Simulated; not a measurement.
# Lu, response to strain

The reference is Lu in the hcp (Mg type) structure (space group P6_3/mmc, No. 194; relaxed with 0.1 eV smearing).

Lu has the hexagonal space group P6₃/mmc (No. 194), the hcp (Mg type) structure, Pearson symbol hP2. Conventional cell: a = b = 3.4432 Å, c = 5.3669 Å, α = β = 90.00°, γ = 120.00°. Lu on 2c is coordinated by 12 Lu at 3.340–3.443 Å (anticuboctahedral). (Neighbours: up to the widest gap in distance over summed covalent radii, below 1.35, at either atom.)

Strains are applied to the cell and any free atomic positions relax.

Level of theory: PBEsol/PAW, no spin-orbit coupling.

Notes on the quantities. pressure: mean of the normal stresses, compression positive.

```tsv
isotropic strain (%)	pressure (GPa)
-2.5	4.3
-2	3.3
-1.5	?
-1	1.6
0	0.0
0.5	-0.7
1.5	-2.0
2.5	-3.2
3	-3.8
```

Q: Fit P = P₀ − Bδ + Cδ² with δ = (1 + ε)³ − 1 to the rows shown and predict the withheld row.

A: Least squares on the printed values gives P₀ = 0.0 GPa, B = 50.3 GPa (at held cell shape), C = 102 GPa (largest residual 0.1 GPa); this predicts 2.5 GPa, and the run gives 2.4 GPa, in agreement.

No phonon test of stability was made.
